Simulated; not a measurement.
Consider HfS$_{2}$ in the CdI2 type structure (space group P-3m1, No. 164; a = 3.547 Å, c = 5.577 Å; layered, stacked along the Cartesian z axis). Axes: x lies along a and z along c of the hexagonal cell.

Calculations: PBEsol-D3(BJ), without spin-orbit coupling.

Before the change:

| Quantity | Value |
|---|---|
| Valence-band top at Γ | 0.00, -0.29, -0.29 eV |
| Shortest interatomic distance | 2.516 Å |
| Smallest direct gap | 1.50 eV |

Modification: uniaxial strain ε_zz = +2.00 %, all other strain components held at zero; the atoms relax in the strained cell.

Estimate the effect on the valence-band top at Γ, shortest interatomic distance and smallest direct gap.

The valence-band top at Γ (three highest levels, from the VBM) changes from 0.00, -0.29, -0.29 eV to 0.00, -0.15, -0.15 eV; the shortest interatomic distance rises by 0.0027 Å (2.516 Å → 2.518 Å); the smallest direct gap increases by 0.08 eV to 1.58 eV.

Spin-orbit coupling, missing from the scalar runs, can matter with Hf. Stability against distortions was not tested.
